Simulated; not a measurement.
Cell and atoms of amorphous Sn₁₈O₃₆:

```xyz
54
Lattice="9.2325 0.0000 0.0000 0.0000 9.2325 0.0000 0.0000 0.0000 9.2325" Properties=species:S:1:pos:R:3 pbc="T T T"
Sn     8.7596     3.3124     2.7963
Sn     8.5675     5.1139     6.1361
Sn     6.7098     2.0738     5.8191
Sn     5.2412     3.7076     1.1343
Sn     0.7041     1.8788     5.7449
Sn     1.4747     8.8578     8.1438
Sn     4.1694     0.5808     6.3628
Sn     3.3556     2.8528     4.0055
Sn     2.8874     6.5750     5.6770
Sn     9.1239     2.6950     8.7296
Sn     7.1558     7.7524     7.3327
Sn     9.2240     6.9481     3.9589
Sn     5.1308     4.5115     7.1782
Sn     2.4157     8.4328     2.6856
Sn     8.5799     8.9136     1.4810
Sn     5.2306     0.5015     2.4176
Sn     7.6826     5.6089     0.6023
Sn     4.2629     7.1700     8.9061
O      8.6348     1.7615     1.3532
O      5.1992     6.6258     7.0442
O      2.7966     1.9620     5.7292
O      2.1071     6.6550     3.5505
O      6.9582     8.9104     2.6904
O      0.4450     8.8606     3.3645
O      0.0642     4.2380     0.8513
O      4.1799     4.9954     9.0555
O      6.7528     4.1671     5.9271
O      5.4859     1.7700     0.9432
O      3.2778     1.0242     2.8099
O      6.1826     0.0676     6.3784
O      8.8113     4.9336     4.0456
O      8.1940     1.7411     7.1640
O      8.2957     6.0747     7.9282
O      1.0078     9.1640     6.1842
O      3.6952     9.1431     8.1909
O      1.5238     1.6512     8.4117
O      3.6417     8.3357     5.0290
O      3.8939     4.0461     2.5680
O      7.6702     6.9653     5.4437
O      8.2154     2.0902     4.4569
O      2.4607     6.9482     7.8250
O      5.0782     2.4235     7.0429
O      4.1626     7.9914     1.6386
O      5.2315     1.7210     4.3261
O      0.5741     3.6935     6.8725
O      6.6092     4.0981     8.7708
O      1.3055     2.8152     3.8233
O      6.3355     7.2710     0.0697
O      1.3871     8.5459     0.9371
O      3.7179     4.7234     5.6322
O      8.5845     6.8652     1.9203
O      6.9074     4.3824     2.1688
O      8.5647     8.7155     8.6042
O      0.8972     6.4129     5.7838
```

Method: PBE, scalar-relativistic without spin-orbit coupling (plane waves to 420 eV, PAW).

It comes from a melt-quench run on a machine-learned potential (CHGNet), relaxed afterwards by DFT. O atoms were pushed apart under 1.9 Å during the dynamics, to hinder bonds among them. It is the lowest in DFT energy of 2 quenches. It is a model cell: composition and starting density were chosen by hand, and all elements were melted together. No dispersion term was used. A short ab initio anneal came between quench and relaxation. Its density started from a set value of 5.72 and ended at 5.72 g/cm³. Cooling (nominally 84 K/ps over its main leg) ran many orders faster than in experiment, which tends to leave more defects and strain. A cell of this size samples the disorder only roughly. The volume was held where the preparation left it, at a PBE pressure of -0.7 GPa (tension). Stress components on the final sampling reach 4.1 GPa.

Neighbours within Sn-Sn 3.06 Å, Sn-O 2.42 Å, O-O 1.58 Å count as bonded. Two cations that share two anions don't count as bonded, nor two that share one unless they lie closer than Sn-Sn 2.97 Å.

Give the coordination numbers, mean bond lengths and angles.


The mean coordination of Sn by anions comes out as 5.61 (7 with 5, 11 with 6). The mean coordination of O comes out as 2.81 (7 with 2, 29 with 3). The mean Sn-O bond comes out as 2.106 Å (spread 0.076 Å, 101 counted), the bond angle at Sn comes out as mean 104.6°, spread 29.3° and the bond angle at O is mean 113.3°, spread 16.4°.

Which atoms depart from the most common coordination of their element?

Sn4 has 5 (O28 1.96 Å, O38 2.00 Å, O52 2.07 Å, O26 2.12 Å, O46 2.14 Å); Sn7 has 5 (O35 2.00 Å, O21 2.05 Å, O37 2.06 Å, O30 2.08 Å, O42 2.16 Å); Sn8 has 5 (O38 1.94 Å, O21 2.02 Å, O47 2.06 Å, O29 2.19 Å, O44 2.21 Å; O50 at 2.51 Å just beyond); Sn9 has 5 (O54 2.00 Å, O37 2.02 Å, O50 2.03 Å, O41 2.22 Å, O22 2.27 Å); Sn10 has 5 (O36 1.96 Å, O32 2.06 Å, O25 2.06 Å, O19 2.13 Å, O45 2.22 Å); Sn14 has 5 (O22 2.00 Å, O29 2.02 Å, O49 2.03 Å, O43 2.08 Å, O24 2.13 Å); Sn16 has 5 (O23 1.93 Å, O28 1.96 Å, O29 2.06 Å, O43 2.19 Å, O44 2.26 Å); O23 has 2 (Sn16 1.93 Å, Sn15 2.02 Å); O28 has 2 (Sn16 1.96 Å, Sn4 1.96 Å); O34 has 2 (Sn5 2.02 Å, Sn6 2.04 Å); O36 has 2 (Sn10 1.96 Å, Sn6 2.04 Å); O37 has 2 (Sn9 2.02 Å, Sn7 2.06 Å); O38 has 2 (Sn8 1.94 Å, Sn4 2.00 Å); O50 has 2 (Sn9 2.03 Å, Sn13 2.11 Å; Sn8 at 2.51 Å just beyond).

List the pairs of like atoms that count as bonded by the rules above.

There are none by these rules.
